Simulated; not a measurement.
Take Zn in the hcp (Mg type) structure (space group P6_3/mmc, No. 194; a = 2.5808 Å, c = 5.1053 Å) as the base.

Level of theory: DFT with r2SCAN, PAW potentials and a 500 eV plane-wave cutoff, without spin-orbit coupling.

Before the change:

| Quantity | Value |
|---|---|
| Lattice parameter a | 2.581 Å |

Perturbation: Hg takes the place of Zn on all its sites, then cell and atoms are relaxed.

Q: Estimate the effect on the lattice parameter a.

A: The lattice parameter a increases by 0.874 Å, from 2.581 Å to 3.455 Å.

Hcp mercury is a hypothetical phase here (solid mercury is rhombohedral at ambient pressure): it was relaxed in the symmetry of its start and not tested for stability. The Zn cell keeps residual stresses of 0.7 GPa in the plane and -1.2 GPa along c, so its lattice parameters, and the last digits of the change, are rough.
